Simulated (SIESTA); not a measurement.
Convergence study of shifted k-point meshes for Cd (P-3m1, 2 atoms in the cell)

```
Cd
1.0
    1.48553    -2.57301     0.00000
    1.48553     2.57301     0.00000
    0.00000     0.00000     5.60314
Cd
2
Direct
  0.33333   0.66667   0.25892
  0.66667   0.33333   0.75000
```

Method: GGA PBE, numerical atomic orbitals DZP, PseudoDojo PBE standard norm-conserving potentials (rewritten from UPF to PSML) (SIESTA).

Base settings: XC.functional = GGA; XC.authors = PBE; potentials = PseudoDojo PBE standard; PAO.BasisSize = DZP; PAO.EnergyShift = 0.01 Ry; MeshCutoff = 350 Ry; kgrid.MonkhorstPack = 11 11 5; OccupationFunction = MP; OccupationMPOrder = 0; ElectronicTemperature = 1160.45 K.

Only quantities that move along the ladder and can be compared are tabulated.

The starting cell has typed, rounded lattice constants, without a prior relaxation at this level. Its lattice was rescaled by up to half a per cent. One atom was moved a little off its site on purpose. Values carry the incompleteness of an atom-centred basis. In the base run, with a pressure of about -4 GPa the cell is away from its equilibrium volume at this level.

Steps (kgrid.MonkhorstPack): 2 2 1 shifted by 0.5 0.5 0.5; 3 3 2 shifted by 0.5 0.5 0.5; 5 5 2 shifted by 0.5 0.5 0.5; 6 6 3 shifted by 0.5 0.5 0.5; 7 7 4 shifted by 0.5 0.5 0.5; 9 9 4 shifted by 0.5 0.5 0.5; 11 11 5 shifted by 0.5 0.5 0.5; 13 13 6 shifted by 0.5 0.5 0.5; 16 16 8 shifted by 0.5 0.5 0.5; 20 20 10 shifted by 0.5 0.5 0.5; 25 25 12 shifted by 0.5 0.5 0.5; 30 30 14 shifted by 0.5 0.5 0.5; 34 34 16 shifted by 0.5 0.5 0.5; 42 42 19 shifted by 0.5 0.5 0.5.

Question: What is the coarsest kgrid.MonkhorstPack that holds the free energy within 1 meV/atom of the last step, with all finer ones?

Answer: 13 13 6 shifted by 0.5 0.5 0.5; the step before is off by 8.3 meV/atom.

Question: What is the coarsest kgrid.MonkhorstPack that holds the pressure within 1 GPa of the last step, with all finer ones?

Answer: 3 3 2 shifted by 0.5 0.5 0.5; the step before is off by 4.5 GPa.

Question: What is the coarsest kgrid.MonkhorstPack that holds the forces within 0.01 eV/Å of the last step, with all finer ones?

Answer: 9 9 4 shifted by 0.5 0.5 0.5; the step before is off by 0.014 eV/Å.

```tsv
kgrid.MonkhorstPack	free energy less the last step's (meV/atom)	pressure (GPa)	largest difference of a force vector from the last step's (eV/Å)
2 2 1 shifted by 0.5 0.5 0.5	-1089.47	-8.95	0.161
3 3 2 shifted by 0.5 0.5 0.5	7.47	-5.01	0.036
5 5 2 shifted by 0.5 0.5 0.5	10.46	-4.87	0.020
6 6 3 shifted by 0.5 0.5 0.5	5.20	-4.40	0.003
7 7 4 shifted by 0.5 0.5 0.5	15.98	-4.35	0.014
9 9 4 shifted by 0.5 0.5 0.5	-2.66	-4.49	0.007
11 11 5 shifted by 0.5 0.5 0.5	-8.34	-4.45	0.005
13 13 6 shifted by 0.5 0.5 0.5	0.71	-4.40	0.005
16 16 8 shifted by 0.5 0.5 0.5	0.80	-4.42	0.002
20 20 10 shifted by 0.5 0.5 0.5	-0.82	-4.43	0.001
25 25 12 shifted by 0.5 0.5 0.5	-0.19	-4.43	0.001
30 30 14 shifted by 0.5 0.5 0.5	0.04	-4.41	0.000
34 34 16 shifted by 0.5 0.5 0.5	-0.18	-4.42	0.000
42 42 19 shifted by 0.5 0.5 0.5	0.00	-4.41	0.000
```
